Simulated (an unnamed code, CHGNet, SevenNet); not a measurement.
## Ta5Si3 (I4/mcm, No. 140): properties by level of theory

```
level (code)     lattice parameter a (Å)  lattice parameter c (Å)
---------------  -----------------------  -----------------------
CHGNet 0.3.0                       6.597                   11.800
SevenNet-0                             …                   11.957
SevenNet-l3i5                          …                   11.941
PBE-D4 (unnamed code)                    6.521                        …
```

**Question.** Complete the blanks.

**Answer.** 
- SevenNet-0, lattice parameter a (Å): 6.557
- SevenNet-l3i5, lattice parameter a (Å): 6.562
- PBE-D4 (unnamed code), lattice parameter c (Å): 11.864

The unnamed code's density-functional and Hartree–Fock values are scalar-relativistic unless marked +SOC, with PAW data made under PBE.

The computed numbers hold no vibrational or temperature effects.
